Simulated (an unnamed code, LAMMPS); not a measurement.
## Si well of 12 atomic layers along [001] in random Si0.8Ge0.2, interfaces graded over 4 layers

Cell 16.58 × 16.58 × 49.46 Å, Si560Ge88, 648 atoms. Prepared with Tersoff's 1989 multicomponent potential (SiCGe.tersoff) in LAMMPS: minimisation of the atoms in a fixed cell, which leaves the classical model at a pressure of -2.7 GPa (tension). 

That structure was relaxed on in the same fixed cell with PBE, support functions at accuracy medium on the grid of 370 eV in the unnamed code. Basis: localised support functions (accuracy medium) on a full density matrix. k-points: zone centre alone; occupations: Fermi-Dirac, 0.010 eV; spin polarisation not allowed. Scalar-relativistic, no spin-orbit coupling.

### Question
What does DFT change in the classical atomic positions, at this fixed cell?

### Answer
The energy falls by 0.2 meV an atom over 3 steps; atoms move by 0.009 Å root mean square, 0.02 Å at most.
```tsv
quantity	classical minimum	after DFT steps
4-fold atoms (%)	100.0	100.0
spread of bond angles (°)	0.8	0.9
```
